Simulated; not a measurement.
The structure below was relaxed with PBEsol-D3(BJ), PAW, 420 eV (spin-orbit coupling left out), earlier PAW set.

```xyz
8
Lattice="3.3866 0.0000 0.0000 -1.6933 2.9329 0.0000 0.0000 0.0000 17.1722" Properties=species:S:1:pos:R:3 pbc="T T T"
As     0.0000     1.9553     2.9114
As     1.6933     0.9776    11.4975
As     1.6933     0.9776    14.2608
As     0.0000     1.9553     5.6747
Se     0.0000     1.9553     9.8534
Se     1.6933     0.9776     1.2673
Se     1.6933     0.9776     7.3188
Se     0.0000     1.9553    15.9049
```

### Question
Find the space group and the Wyckoff positions.

### Answer
Space group P6₃/mmc (No. 194); a = 3.3866 Å, b = 3.3866 Å, c = 17.1722 Å, α = 90.00°, β = 90.00°, γ = 120.00°

| atom | site | symmetry | x | y | z |
|---|---|---|---|---|---|
| As | 4f | 3m. | 0.3333 | 0.6667 | 0.1695 |
| Se | 4f | 3m. | 0.6667 | 0.3333 | 0.0738 |

### Question
Describe the coordination.

### Answer
The crystal has 8 atoms in its conventional cell. Cell: a = b = 3.387 Å, c = 17.172 Å, α = β = 90.00°, γ = 120.00°. As has 3 Se at 2.555 Å and 1 As at 2.763 Å (distorted tetrahedral). Se is coordinated by 3 As at 2.555 Å (trigonal pyramidal). (Neighbours: within 1.18 times the shortest distance.)

Whether these cells are dynamically stable was not tested. The final runs are not spin-polarised. The cell was made from GaSe by this change: Ga → As; the result is a hypothetical phase, not in the database extracts checked. AsSe changed shape or symmetry markedly on relaxing and may have left the parent's structure type.
